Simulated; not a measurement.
Cost and result by functional for the surface energy of the (100) surface of fcc La in its 1x1 cell, outermost plane spacing 2.64 Å in the ideal cut, in the program (plane waves, PAW). Single points on the PBE structure, on one kind of machine; costs are rough ratios of the slab run's core time (references not counted) to the cheapest single point. r2SCAN's cost holds its higher cutoff (500 against 420 eV). Differences are taken against r2SCAN for comparison alone: no measured value is at hand, so the table doesn't rank accuracy.

Set-up: 5 atoms, 10.6 Å thick at the start; mesh 10x10x1; 0.1 eV smearing; dipole correction on; all atoms relaxed; symmetry of the start imposed; no spin, no spin-orbit, no U. These notes are the PBE run's.

```tsv
functional	relative cost	surface energy (J/m²)	less r2SCAN (J/m²)
PBEsol	1	0.78	0.07
LDA	1	0.82	0.11
RPBE	1	0.62	-0.09
r2SCAN	2	0.71	0.00
PBE (the relaxed run's value)	–	0.70	-0.01
```

The values span 0.20 J/m², while the single points' costs differ by a factor of roughly 2. Differences are of unrounded values.

The program is a first-principles code.
